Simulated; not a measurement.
# How far PBE and r2SCAN part for WSi2, tensor shear ε_xy = +0.87 %

The parent structure is WSi2 (space group I4/mmm, No. 139; a = 3.229 Å, c = 7.870 Å; relaxed with 0.1 eV smearing). Axes: x, y, z lie along a, b, c of the conventional cell.

(Cell as relaxed with PBE.)

Levels (PAW, earlier PAW set): PBE (420 eV, without spin-orbit coupling); r2SCAN (500 eV, scalar-relativistic without spin-orbit coupling).

Each level relaxes its own structure.

```json
[
 {"base": "volume per atom", "PBE": "13.68 Å³", "r2SCAN": "13.42 Å³"},
 {"base": "lattice parameter a", "PBE": "3.229 Å", "r2SCAN": "3.212 Å"},
 {"base": "band gap", "PBE": "zero", "r2SCAN": "zero"}
]
```

Modification: a pure shear with ε_xy = ε_yx = 0.0087, atoms relaxed at fixed cell.

```csv
quantity,PBE,r2SCAN
energy relative to the base (free energy F),+2.6 meV/atom,+2.7 meV/atom
shortest interatomic distance,2.605 Å,2.579 Å
"pressure (mean of the normal stresses, compression positive)",0.1 GPa,0.1 GPa
```

PBE's shortest interatomic distance lies 0.026 Å above r2SCAN's (1.0 %); the two agree on the pressure. Neither level is exact; r2SCAN is the comparison here, not a measurement.

The cells carry an imposed strain or load. No phonon test of stability was made. All final runs are without spin polarisation.
